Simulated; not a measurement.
## WC: response to strain

Start from WC (space group P-6m2, No. 187; relaxed with 0.1 eV smearing).

```yaml
crystal:
  lattice:
    - [2.91268, 0.00000, 0.00000]
    - [-1.45634, 2.52245, 0.00000]
    - [0.00000, 0.00000, 2.83536]
  atoms:
    - { symbol: W, position: [0.00000, 0.00000, 0.00000] }
    - { symbol: C, position: [0.33333, 0.66667, 0.50000] }
```

Cartesian axes are those of the cell as printed.

Strains are applied to the cell and any free atomic positions relax.

All numbers come from r2SCAN, spin-orbit coupling left out.

Candidates:
(a) uniaxial strain ε_xx = +1.50 %
(b) uniaxial strain ε_xx = +0.50 %
(c) uniaxial strain ε_xx = +1.00 %

Notes on the quantities. energy relative to the base: free energy F.

Q: Roughly how large is the energy relative to the base for each, in meV/atom? List the highest first. The other cell strains are held at zero.

A: (a) uniaxial strain ε_xx = +1.50 % (+5.2 meV/atom), (c) uniaxial strain ε_xx = +1.00 % (+2.3 meV/atom), (b) uniaxial strain ε_xx = +0.50 % (+0.6 meV/atom)

No phonon test of stability was made. All final runs are without spin polarisation.
